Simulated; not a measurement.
The reference is PbTiO3 (space group P4mm, No. 99).

```
CELL_PARAMETERS angstrom
      3.84262     0.00000     0.00000
      0.00000     3.84262     0.00000
      0.00000     0.00000     4.48585
ATOMIC_POSITIONS crystal
  Ti 0.50000 0.50000 0.47505
  Pb 0.00000 0.00000 0.02357
  O  0.50000 0.50000 0.86318
  O  0.50000 0.00000 0.37210
  O  0.00000 0.50000 0.37210
```

Calculations: r2SCAN (plane waves to 500 eV, PAW, scalar-relativistic without spin-orbit coupling), earlier PAW set.

Before the change:

- Band gap: 2.16 eV
- Pressure: 0.00 GPa

Modification: every lattice vector is stretched by 2.31 %; the atoms relax in the strained cell.

Problem. Estimate the effect on the largest internal atomic displacement, band gap, energy relative to the base and pressure.

Solution. The largest internal atomic displacement amounts to 0.088 Å; the band gap increases by 0.11 eV to 2.27 eV; the energy goes up by 19 meV/atom; the pressure (mean of the normal stresses, compression positive) goes from zero to -5.87 GPa.

Spin-orbit coupling, missing from the scalar runs, can matter with Pb. Stability against distortions was not tested. All final runs are without spin polarisation.

The program is a first-principles code.
